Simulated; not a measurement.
Consider a (001) superlattice of 2 double layers of ZnS and 4 of ZnSe (both in the zinc blende type), in-plane lattice that of ZnSe; the cell holds Zn6S2Se4.

Level of theory: PBE (plane waves to 420 eV, PAW). No spin–orbit coupling; PBE gaps are too small against experiment. Its k-point mesh 6×6×2, Fermi–Dirac width 0.01 eV.

Predict its period and gap.

The period is 16.56 Å and the in-plane lattice vector is 4.054 Å. The strain of bulk ZnS held on this lattice, in plane and along the normal is +5.32 %, then -6.40 % and the PBE gap of the superlattice over the mesh and listed points off it comes out as 1.29 eV.
